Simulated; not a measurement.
A (0001) superlattice of 6 layers of AlN and 6 of GaN (both in the wurtzite type), in-plane lattice that of GaN strained by -1 %; the cell holds Al6N12Ga6. The layers are 14.9 Å (AlN) and 15.8 Å (GaN) thick, and the averaged potential energy of an electron has a slope of +5.3 MV/cm × e in AlN.

Level of theory: PBE (plane waves to 420 eV, PAW). No spin–orbit coupling. Its k-point mesh 9×9×1, Fermi–Dirac width 0.01 eV.

What slope does periodicity ask of GaN, and what drop builds up across AlN?

The potential must return over a period, so the slope in GaN is −(+5.3) × 14.9 / 15.8 = -5.0 MV/cm × e if the steps at the two interfaces cancel; the supercell shows -4.5. The drop across AlN is 0.78 eV.
